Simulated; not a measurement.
Start of a relaxation of wurtzite GaN (1 0 0) on wurtzite AlN (0 0 1) (film strained to the substrate, started from cuts of the bulks and a machine-learned relaxation), prepared with a machine-learned potential:

```xyz
40
Lattice="5.4218 0.0000 0.0923 0.0000 3.1303 0.0487 -0.6709 -0.4929 26.1242" Properties=species:S:1:pos:R:3 pbc="T T T"
Al     1.8077    -0.0097     1.4044
Al     4.5155     1.5528     1.7509
Al     3.6097    -0.0508     4.1384
Al     0.9395     1.5190     3.7908
N      1.8954    -0.0429     3.5347
N      4.4753     1.5224     3.6559
N      3.6891    -0.0010     1.0003
N      0.9067     1.5550     1.5533
Al     1.7566    -0.0790     6.4140
Al     4.5378     1.4846     6.5309
Al     3.5666    -0.1120     8.8885
Al     0.8428     1.4535     8.9416
N      1.7397    -0.1046     8.4493
N      4.4909     1.4595     8.4996
N      3.6041    -0.0743     6.0840
N      0.8981     1.4939     5.9186
Al     1.7694    -0.1462    11.3102
Al     4.3603     1.4139    11.4360
Al     3.4898    -0.2099    14.0254
Al     0.7630     1.3844    13.3990
N      1.7288    -0.1796    13.3040
N      4.3515     1.3697    13.4129
N      3.5407    -0.1420    10.8424
N      0.7998     1.4243    11.0075
Ga     3.9116     1.2369    16.9564
Ga     1.3429     2.8045    16.2701
N      0.4921     1.2290    16.8950
N      3.2462     2.8250    15.9567
Ga     3.8148     2.7518    19.8034
Ga     1.1518     1.1991    18.8594
N      0.3962     2.7517    19.6952
N      3.1476     1.2034    18.7348
Ga     3.7291     1.1448    22.5672
Ga     1.0429     2.7237    21.6317
N      0.3027     1.1460    22.4306
N      3.0464     2.7254    21.5592
Ga     3.6937     2.6703    25.3300
Ga     0.9428     1.1193    24.4087
N      0.2073     2.6727    25.1729
N      2.9552     1.1203    24.3278
```

The numbers are results of PBE (plane waves to 420 eV, PAW), not measurements. No spin–orbit coupling; the runs are not spin-polarised. Its k-point mesh 4×7×1, Fermi–Dirac width 0.05 eV.

Held fixed: cell quantities a, b, gamma; free forces relaxed under 0.04 eV/Å.

Task: What does it relax into, and how much energy is released?

Result: The energy falls by 0.664 eV, and the end has space group Pm.

```xyz
40
Lattice="5.4223 0.0006 0.0539 -0.0001 3.1302 0.0537 -0.8630 -0.4579 26.5224" Properties=species:S:1:pos:R:3 pbc="T T T"
Al     1.7717     0.0105     0.9282
Al     4.4957     1.5627     1.7365
Al     3.4731    -0.0454     4.1617
Al     0.7638     1.5218     4.0150
N      1.6796    -0.0392     3.7502
N      4.3452     1.5295     3.6210
N      3.7296     0.0113     0.9100
N      0.9581     1.5659     1.5188
Al     1.6283    -0.0871     6.5380
Al     4.3633     1.4775     6.6400
Al     3.4279    -0.1299     9.0580
Al     0.7095     1.4346     9.0682
N      1.6194    -0.1215     8.5264
N      4.3358     1.4440     8.5758
N      3.4626    -0.0786     6.0871
N      0.7320     1.4867     6.0530
Al     1.6168    -0.1725    11.4915
Al     4.2769     1.3918    11.6168
Al     3.3776    -0.2188    14.2198
Al     0.6652     1.3517    13.8712
N      1.6247    -0.2063    13.4364
N      4.2564     1.3577    13.5933
N      3.4193    -0.1632    11.0000
N      0.6811     1.4006    11.0469
Ga     3.7632     1.2959    17.1847
Ga     1.0871     2.8744    16.3974
N      0.3414     1.2935    17.2889
N      3.0947     2.8785    16.1924
Ga     3.7413     2.8121    20.0575
Ga     1.0472     1.2615    19.1455
N      0.3258     2.8112    20.0675
N      3.0522     1.2642    19.0283
Ga     3.7093     1.1985    22.8416
Ga     1.0096     2.7789    21.9348
N      0.2939     1.1983    22.8123
N      3.0189     2.7805    21.8770
Ga     3.6706     2.7153    25.6626
Ga     0.9653     1.1658    24.6914
N      0.2652     2.7151    25.6295
N      2.9821     1.1670    24.6526
```
